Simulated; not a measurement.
## Pressure series in Ge2Sb2Te5

The reference is Ge₂Sb₂Te₅ in the Petrov stacking, with the Ge layers next to the Te–Te gap (space group P-3m1, No. 164; a = 4.234 Å, c = 17.436 Å).

Cell and atoms are relaxed at each pressure.

All numbers come from PBE-D3(BJ), no SOC, earlier PAW set.

```tsv
case	shortest interatomic distance	density
base	2.832 Å	6.30 g/cm³
pressure 1.8 GPa	2.795 Å	6.75 g/cm³
pressure 4.2 GPa	2.769 Å	7.05 g/cm³
pressure 9 GPa	2.724 Å	7.54 g/cm³
pressure 18 GPa	2.664 Å	8.38 g/cm³
```

Load acts through the strain it causes; cell and atoms are relaxed under it. Stability against distortions was not tested. Competing high-pressure phases were not computed. All final runs are without spin polarisation. The program warned that a D3 coordination switch lies within reach, so dispersion energies are less smooth here.
